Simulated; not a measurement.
System: SnO2 (within 0.1 Å of P4₂/mnm, No. 136, 6 atoms in the cell; start mp-550172). Method: PBE-D4 (PAW).

Settings: plane-wave cutoff 500 eV, 8×8×12 k mesh (along the axes of the cell as run), gaussian smearing 0.02 eV, scalar-relativistic PAW data made under PBE.

Cell (relaxed at this level):

```xyz
6
Lattice="4.7883 0.0000 0.0000 0.0000 4.7892 0.0000 0.0000 0.0000 3.2281" Properties=species:S:1:pos:R:3 pbc="T T T"
Sn     2.3942     2.3946     1.6141
Sn     0.0000     0.0000     0.0000
O      1.4653     1.4671     0.0000
O      3.3231     3.3221     0.0000
O      3.8594     0.9275     1.6141
O      0.9289     3.8617     1.6141
```

Question: Predict the band gap.

Answer: 
- band gap: 0.87 eV (on the SCF k mesh)

Spin–orbit coupling is not included.

Static lattice: no zero-point or thermal effects.

The result took around 70 core-seconds (rough).

A start named mp-… is a Materials Project structure, which need not be a measured phase.
